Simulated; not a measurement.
# What tensor shear ε_xz = −0.75 % does to ST12-type P4_32_12 Si

The reference is Si (space group P4_32_12, No. 96; a = 5.6361 Å, c = 6.7204 Å; the ST12 structure type, known from a metastable form of germanium). Axes: x, y, z lie along a, b, c of the conventional cell.

One thing is altered: tensor shear ε_xz = −0.75 % (engineering shear γ = -0.0150), atoms relaxed at fixed cell.

Method: PBEsol (plane waves to 420 eV, PAW, no spin-orbit coupling). Settings: 5×5×4 k-points, 0.05 eV Fermi–Dirac smearing.

```csv
quantity,base,changed,shift
volume per atom,17.79 Å³,17.79 Å³,0.00 Å³
space group,P4_32_12 (No. 96),P2_1 (No. 4),–
energy relative to the base (free energy F),0 meV/atom,+0.8 meV/atom,+0.8 meV/atom
"pressure (mean of the normal stresses, compression positive)",0.00 GPa,0.01 GPa,+0.01 GPa
band gap (an upper bound: the valence edge found on the path or mesh is not a true extremum; both cells),1.03 eV,0.99 eV,not resolved
largest internal atomic displacement,–,0.020 Å,–
"stress (xx, yy, zz, yz, xz, xy; compression positive)",–,"(0.02, 0.00, 0.00, 0.00, 0.95, 0.00) GPa",–
```

The highest valence level was found at different k-points in the two cells: (1/3, 1/3, 0) on the path in the base and (0.4, 0.2, 0) on the mesh in the changed cell. The two upper bounds therefore don't settle how far the gap moves.

The changed cell carries an imposed strain; the base is relaxed. No phonon test of stability was made.

The program is a first-principles code.
